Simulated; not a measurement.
Input for SrHfO3/SrSnO3 cubic perovskite (001) superlattice Hf5Sn3Sr8O24 on SrHfO3, with like interfaces (SrHfO3 and SrSnO3 held in this type, which need not be the stable form; untilted and non-polar, as the cell's symmetry holds it, where a distortion can lie lower):

Input:
```yaml
crystal:
  lattice:
    - [4.150377411, 0.0, 0.0]
    - [0.0, 4.150377411, 0.0]
    - [0.0, 0.0, 33.049635775]
  atoms:
    - { symbol: Sr, position: [0.0, 0.0, 0.0627901] }
    - { symbol: O, position: [0.5, 0.5, 0.0627901] }
    - { symbol: Hf, position: [0.5, 0.5, 0.1255801] }
    - { symbol: O, position: [0.5, 0.0, 0.1255801] }
    - { symbol: O, position: [0.0, 0.5, 0.1255801] }
    - { symbol: Sr, position: [0.0, 0.0, 0.1883702] }
    - { symbol: O, position: [0.5, 0.5, 0.1883702] }
    - { symbol: Hf, position: [0.5, 0.5, 0.2511603] }
    - { symbol: O, position: [0.5, 0.0, 0.2511603] }
    - { symbol: O, position: [0.0, 0.5, 0.2511603] }
    - { symbol: Sr, position: [0.0, 0.0, 0.3139503] }
    - { symbol: O, position: [0.5, 0.5, 0.3139503] }
    - { symbol: Hf, position: [0.5, 0.5, 0.3767404] }
    - { symbol: O, position: [0.5, 0.0, 0.3767404] }
    - { symbol: O, position: [0.0, 0.5, 0.3767404] }
    - { symbol: Sr, position: [0.0, 0.0, 0.4395304] }
    - { symbol: O, position: [0.5, 0.5, 0.4395304] }
    - { symbol: Hf, position: [0.5, 0.5, 0.5023205] }
    - { symbol: O, position: [0.5, 0.0, 0.5023205] }
    - { symbol: O, position: [0.0, 0.5, 0.5023205] }
    - { symbol: Sr, position: [0.0, 0.0, 0.5651106] }
    - { symbol: O, position: [0.5, 0.5, 0.5651106] }
    - { symbol: Sn, position: [0.5, 0.5, 0.6271271] }
    - { symbol: O, position: [0.5, 0.0, 0.6271271] }
    - { symbol: O, position: [0.0, 0.5, 0.6271271] }
    - { symbol: Sr, position: [0.0, 0.0, 0.6891437] }
    - { symbol: O, position: [0.5, 0.5, 0.6891437] }
    - { symbol: Sn, position: [0.5, 0.5, 0.7511603] }
    - { symbol: O, position: [0.5, 0.0, 0.7511603] }
    - { symbol: O, position: [0.0, 0.5, 0.7511603] }
    - { symbol: Sr, position: [0.0, 0.0, 0.8131768] }
    - { symbol: O, position: [0.5, 0.5, 0.8131768] }
    - { symbol: Sn, position: [0.5, 0.5, 0.8751934] }
    - { symbol: O, position: [0.5, 0.0, 0.8751934] }
    - { symbol: O, position: [0.0, 0.5, 0.8751934] }
    - { symbol: Sr, position: [0.0, 0.0, 0.9372099] }
    - { symbol: O, position: [0.5, 0.5, 0.9372099] }
    - { symbol: Hf, position: [0.5, 0.5, 0.0] }
    - { symbol: O, position: [0.5, 0.0, 0.0] }
    - { symbol: O, position: [0.0, 0.5, 0.0] }
basis:
  ecutwfc: 420
  ecutrho_ratio: 4
  xc_grid: 2
kpoints:
  mp_grid: { grid: [6, 6, 1] }
hamiltonian:
  xc: pbe
  dispersion: none
  pseudopotentials: { kind: paw }
scf:
  n_extra_bands: 26
  occupations: { method: fermi_dirac, width: 0.01 }
output:
  forces: true
  stress: true
  eigenstates:
    kpoints:
      - [0, 0, 0]
      - [0, 0, 0.5]
      - [0.5, 0.5, 0]
      - [0.5, 0, 0]
      - [0, 0.5, 0]
    e_range: [-4.0, 6.0]
    localisation: true
relax:
  f_tol: 0.02
  max_steps: 60
  cell: { fix: [a, b, angles], stress_tol: 0.08 }
```

All values below come from PBE (plane waves to 420 eV, PAW). Spin–orbit coupling is left out. Its k-point mesh 6×6×1, Fermi–Dirac width 0.01 eV.

Question: Write the closing report of this run, without the band table and long remarks, to eight decimals at most.

Answer: 
```
SCF converged after 6 iterations
Free energy (F): -138707.032698 eV
Harris-Foulkes:  -138707.032698 eV  (|F-HF|=2.33e-10)
Internal energy: -138707.032698 eV  (E = F + TS)
E sigma→0 (E₀):  -138707.032698 eV
Fermi energy:    10.766159 eV
--- Per-component energies (eV) ---
  E_band       = -1120.872495
  E_kinetic    = 8840.529951
  E_local      = -62598.094343  (includes V_loc(G=0)·N_el)
  E_nonlocal   = -3534.719816
  E_hartree    = 28271.601995
  E_xc         = -5808.081499
  E_vxc        = -5181.825847  (∫ρ·V_xc dr)
  E_paw        = -72436.020741  (= ΣΔE_a)
  E_vpaw       = 4809.973867  (= ΣTr[D̂ρ^β])
  E_aug_tail   = 0.059742  (compensation charges beyond the density's cutoff)
  E_ewald      = -31442.307987
  E_smearing   = 0.000000  (= −TS)
  E_closure    = 0.000000  (closes the sum)
  Σ components = -138707.032698   (vs F -138707.032698, Δ=0.00e0)
--- Forces (eV/Å), atoms counted from 1 ---
  atom   1  Sr     0.00000000     0.00000000     0.00035950
  atom   2  O      0.00000000     0.00000000    -0.00273626
  atom   3  Hf     0.00000000     0.00000000    -0.00008677
  atom   4  O      0.00000000     0.00000000     0.00139801
  atom   5  O      0.00000000     0.00000000     0.00139801
  atom   6  Sr     0.00000000     0.00000000     0.00037753
  atom   7  O      0.00000000     0.00000000     0.00161781
  atom   8  Hf    0.00000000     0.00000000     0.00000000
  atom   9  O      0.00000000     0.00000000     0.00000000
  atom  10  O     0.00000000     0.00000000     0.00000000
  atom  11  Sr     0.00000000     0.00000000    -0.00037753
  atom  12  O      0.00000000     0.00000000    -0.00161781
  atom  13  Hf     0.00000000     0.00000000     0.00008677
  atom  14  O      0.00000000     0.00000000    -0.00139801
  atom  15  O      0.00000000     0.00000000    -0.00139801
  atom  16  Sr     0.00000000     0.00000000    -0.00035950
  atom  17  O      0.00000000     0.00000000     0.00273626
  atom  18  Hf     0.00000000     0.00000000     0.00875669
  atom  19  O      0.00000000     0.00000000    -0.00181902
  atom  20  O      0.00000000     0.00000000    -0.00181902
  atom  21  Sr     0.00000000     0.00000000     0.00009438
  atom  22  O     0.00000000     0.00000000    -0.00569129
  atom  23  Sn    0.00000000     0.00000000     0.00213380
  atom  24  O      0.00000000     0.00000000    -0.00074964
  atom  25  O      0.00000000     0.00000000    -0.00074964
  atom  26  Sr     0.00000000     0.00000000    -0.00015295
  atom  27  O      0.00000000     0.00000000    -0.00113064
  atom  28  Sn    0.00000000     0.00000000     0.00000000
  atom  29  O      0.00000000    0.00000000     0.00000000
  atom  30  O     0.00000000     0.00000000     0.00000000
  atom  31  Sr     0.00000000     0.00000000     0.00015295
  atom  32  O      0.00000000     0.00000000     0.00113064
  atom  33  Sn    0.00000000     0.00000000    -0.00213380
  atom  34  O      0.00000000     0.00000000     0.00074964
  atom  35  O      0.00000000     0.00000000     0.00074964
  atom  36  Sr     0.00000000     0.00000000    -0.00009438
  atom  37  O     0.00000000     0.00000000     0.00569129
  atom  38  Hf     0.00000000     0.00000000    -0.00875669
  atom  39  O      0.00000000     0.00000000     0.00181902
  atom  40  O      0.00000000     0.00000000     0.00181902
  max |Σ_I F_I| component: 3.04e-18 eV/Å
--- Stress (GPa, compression-positive) ---
       -0.969874       0.000000       0.000000
        0.000000      -0.969874       0.000000
        0.000000       0.000000      -0.024336
  P = ⅓ Tr σ = -0.6547 GPa (-6.547 kbar)
--- Relaxed structure (5 steps of the walk, 4 accepted, 1 SCFs on fresh bases) ---
  F+E_penalty+E_count = -138707.03269807 eV   max|allowed force component| = 8.757e-3 eV/Å   (the final SCF, on the basis selected at the relaxed cell)
  cell:  # Å, volume = 568.0504 Å³
    - [4.15037741, 0.0, 0.0]
    - [0.0, 4.15037741, 0.0]
    - [0.0, 0.0, 32.97704174]
  atoms:
    - { symbol: Sr, position: [0.0, 0.0, 0.06215301] }
    - { symbol: O, position: [0.50000000, 0.50000000, 0.06236871] }
    - { symbol: Hf, position: [0.50000000, 0.50000000, 0.12534122] }
    - { symbol: O, position: [0.50000000, 0.0, 0.12531921] }
    - { symbol: O, position: [0.0, 0.50000000, 0.12531921] }
    - { symbol: Sr, position: [0.0, 0.0, 0.18817979] }
    - { symbol: O, position: [0.50000000, 0.50000000, 0.18822374] }
    - { symbol: Hf, position: [0.50000000, 0.50000000, 0.25116026] }
    - { symbol: O, position: [0.50000000, 0.0, 0.25116026] }
    - { symbol: O, position: [0.0, 0.50000000, 0.25116026] }
    - { symbol: Sr, position: [0.0, 0.0, 0.31414072] }
    - { symbol: O, position: [0.50000000, 0.50000000, 0.31409678] }
    - { symbol: Hf, position: [0.50000000, 0.50000000, 0.37697929] }
    - { symbol: O, position: [0.50000000, 0.0, 0.37700131] }
    - { symbol: O, position: [0.0, 0.50000000, 0.37700131] }
    - { symbol: Sr, position: [0.0, 0.0, 0.44016750] }
    - { symbol: O, position: [0.50000000, 0.50000000, 0.43995181] }
    - { symbol: Hf, position: [0.50000000, 0.50000000, 0.50256286] }
    - { symbol: O, position: [0.50000000, 0.0, 0.50239284] }
    - { symbol: O, position: [0.0, 0.50000000, 0.50239284] }
    - { symbol: Sr, position: [0.0, 0.0, 0.56624046] }
    - { symbol: O, position: [0.50000000, 0.50000000, 0.56552147] }
    - { symbol: Sn, position: [0.50000000, 0.50000000, 0.62726001] }
    - { symbol: O, position: [0.50000000, 0.0, 0.62707992] }
    - { symbol: O, position: [0.0, 0.50000000, 0.62707992] }
    - { symbol: Sr, position: [0.0, 0.0, 0.68931801] }
    - { symbol: O, position: [0.50000000, 0.50000000, 0.68924081] }
    - { symbol: Sn, position: [0.50000000, 0.50000000, 0.75116026] }
    - { symbol: O, position: [0.50000000, 0.0, 0.75116026] }
    - { symbol: O, position: [0.0, 0.50000000, 0.75116026] }
    - { symbol: Sr, position: [0.0, 0.0, 0.81300251] }
    - { symbol: O, position: [0.50000000, 0.50000000, 0.81307971] }
    - { symbol: Sn, position: [0.50000000, 0.50000000, 0.87506051] }
    - { symbol: O, position: [0.50000000, 0.0, 0.87524059] }
    - { symbol: O, position: [0.0, 0.50000000, 0.87524059] }
    - { symbol: Sr, position: [0.0, 0.0, 0.93608006] }
    - { symbol: O, position: [0.50000000, 0.50000000, 0.93679905] }
    - { symbol: Hf, position: [0.50000000, 0.50000000, -0.00024235] }
    - { symbol: O, position: [0.50000000, 0.0, -7.23286502e-5] }
    - { symbol: O, position: [0.0, 0.50000000, -7.23286502e-5] }
```

Cost: roughly 16 core-minutes.
